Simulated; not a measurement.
The parent structure is MoSi$_{2}$ (space group I4/mmm, No. 139; a = 3.217 Å, c = 7.875 Å; relaxed with 0.1 eV smearing). Axes: x, y, z lie along a, b, c of the conventional cell.

Level of theory: PBE (plane waves to 420 eV, PAW, no SOC).

Strains are applied to the cell and any free atomic positions relax.

One change was made to it. Results:

| quantity | base | after |
|---|---|---|
| energy relative to the base (free energy F) | 0 meV/atom | +3.8 meV/atom |
| shortest interatomic distance | 2.597 Å | 2.601 Å |

### Question
Which change produced these results?
(A) uniaxial strain ε_xx = −3.00 %
(B) uniaxial strain ε_xx = +2.00 %
(C) uniaxial strain ε_xx = +3.00 %
(D) uniaxial strain ε_xx = −1.50 %
(E) uniaxial strain ε_xx = −1.00 %

### Answer
D, uniaxial strain ε_xx = −1.50 %. For comparison, the energy relative to the base in the other runs: uniaxial strain ε_xx = +2.00 % gives +6.4 meV/atom; uniaxial strain ε_xx = −3.00 % gives +16 meV/atom; uniaxial strain ε_xx = +3.00 % gives +14 meV/atom; uniaxial strain ε_xx = −1.00 % gives +1.7 meV/atom.

Stability against distortions was not tested. The final runs are not spin-polarised.

The program is a code for electronic structure.
